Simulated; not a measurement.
The reference is PbTiO₃ in the cubic perovskite structure (space group Pm-3m, No. 221).

```xyz
5
Lattice="3.9665 0.0000 0.0000 0.0000 3.9665 0.0000 0.0000 0.0000 3.9665" Properties=species:S:1:pos:R:3 pbc="T T T"
Pb     0.0000     0.0000     0.0000
Ti     1.9833     1.9833     1.9833
O      0.0000     1.9833     1.9833
O      1.9833     1.9833     0.0000
O      1.9833     0.0000     1.9833
```

Cartesian axes are those of the cell as printed.

Level of theory: PBE, scalar-relativistic without spin-orbit coupling, earlier PAW set.

The change: the cell is scaled by 1.0120 in all directions; the atoms relax in the strained cell.

Task: Predict the stress tensor and what it implies for the stiffness.

Result: Stress of the strained cell less that of the base (GPa, compression positive):
```
  -5.72    0.00    0.00
   0.00   -5.72    0.00
   0.00    0.00   -5.72
```

Then B = −ΔP/(ΔV/V₀) with ΔV/V₀ = 0.0364 gives secant stiffness values (nonlinear terms included at this strain): B ≈ 157 GPa.

As a check, the harmonic strain energy −½ V₀ Δσ:ε is 8.0 meV/atom; the computed energy rise is 8.4 meV/atom.

Whether these cells are dynamically stable was not tested. All final runs are without spin polarisation. Many cubic perovskites are stable only at high temperature; tilts and polar distortions were not tested. This is not the structure that PbTiO3 has at room temperature and ambient pressure.
